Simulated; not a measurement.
Fault energy of cubic Si on sliding a {111} shuffle plane along <112>

Cell of 6 layers at fixed height, atoms free along the normal alone. Materials are held in the type named, stable or not.

The numbers are results of PBE (plane waves to 420 eV, PAW), not measurements. Scalar-relativistic, without spin–orbit coupling; PBE gaps are too small against experiment.

```
slide (a/6<112>)   γ (mJ/m²)
----------------  ----------
0.2                      127
0.4               (withheld)
0.5                      753
0.6                     1027
0.8                     1527
1.25              (withheld)
1.5                     1570
1.75                    1899
```

### Question
Some entries are withheld; supply them.

### Answer

- 0.4, γ (mJ/m²): 497
- 1.25, γ (mJ/m²): 1592
